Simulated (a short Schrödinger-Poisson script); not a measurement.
Gated Al0.25Ga0.75N/GaN polarisation-induced gas

Stack: gated Al0.25Ga0.75N/GaN polarisation-induced gas, at 20 K.

| layer | material | thickness (nm) | Na (cm⁻³) |
|---|---|---|---|
| 1 | Al0.25Ga0.75N | 10 | - |
| 2 | GaN | 6000 | 8e14 |

Constants are typed, rounded textbook-type inputs, not results; the design itself was drawn at random and stands for no fabricated device. Al0.25Ga0.75N: permittivity 9.35, conduction-band edge (eV) 0.336, gap (eV) 3.91, electron mass (mₑ) 0.23, Nv at 300 K (cm⁻³) 4.6e19. GaN: permittivity 9.5, conduction-band edge (eV) 0, gap (eV) 3.43, Nv at 300 K (cm⁻³) 4.6e19.

Channel valleys (confinement mass, in-plane density-of-states mass, number): Γ 0.2, 0.2, 1. At the gate the conduction-band edge of layer 1 lies 1.17 eV − eVg above the Fermi level of the channel; the field vanishes at the back. Sheet of polarisation charge: +1.2e13 e/cm² at 10 nm from the gate. The barrier under the gate holds no holes. Gaps are held at their typed values at every temperature. Mesh 0.08 nm at interfaces.

From a short Schrödinger-Poisson script (our own, NumPy): 1D Poisson equation in equilibrium, electrons quantum, Hartree (BenDaniel-Duke, 40 states a valley, the channel's in-plane mass for all, wave functions free to enter the barrier), parabolic valleys, classical holes, full ionisation, no traps, pinning or gate leakage.

```tsv
Vg (V)	electrons (cm⁻²)	in the channel layer	C (μF/cm²)	Γ E0 (meV)	Γ E1 (meV)
0.5	8.55e12	7.80e12	0.760	-95.6	-6.7
0.35	7.84e12	7.23e12	0.754	-88.4	-5.3
0.2	7.13e12	6.64e12	0.748	-81.2	-4.1
0.05	6.44e12	6.04e12	0.743	-73.9	-2.8
-0.1	5.74e12	5.44e12	0.737	-66.6	-1.5
-0.25	5.06e12	4.82e12	0.731	-59.3	-0.1
-0.4	4.38e12	4.20e12	0.724	-51.8	1.7
-0.55	3.70e12	3.58e12	0.716	-44.2	4.4
-0.7	3.04e12	2.96e12	0.707	-36.3	8.5
-0.85	2.38e12	2.33e12	0.697	-28.5	12.7
-1	1.73e12	1.71e12	0.684	-20.7	16.5
-1.15	1.10e12	1.09e12	0.666	-13.2	19.7
-1.3	4.90e11	4.87e11	0.635	-5.8	21.8
```

Gate voltages with under 1e6 electrons/cm² are left out.

Subbands count from the Fermi level.
